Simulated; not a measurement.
A junction of GaAs and MgSe (wurtzite type) with the (10-10) plane, the lattice of GaAs, plain interfaces has a valence offset of -1.75 eV and a conduction offset of +0.79 eV (MgSe less GaAs; cell of 4/4 layers).

Plane-wave PAW runs of the program at 420 eV without spin–orbit coupling: superlattices relaxed at PBE give the line-up of the potential, and HSE06 the edges of the strained bulks, on coarser meshes and at the points of PBE's edges. Conduction edges are the lowest valleys, and lattices are PBE's, which mostly lie over measured ones. Materials are held in the type named, stable or not.

The pair is picked from cases where an offset moves by 0.05 eV or more; larger jumps than 0.2 eV per 1 % of strain, or 0.6 eV, are left out as doubtful line-ups.

**Question.** How do they change on going to the (11-20) plane (cell of 7/7 layers)?

**Answer.** The valence offset moves by -0.07 eV to -1.82 eV, and the conduction offset moves by -0.09 eV to +0.70 eV.
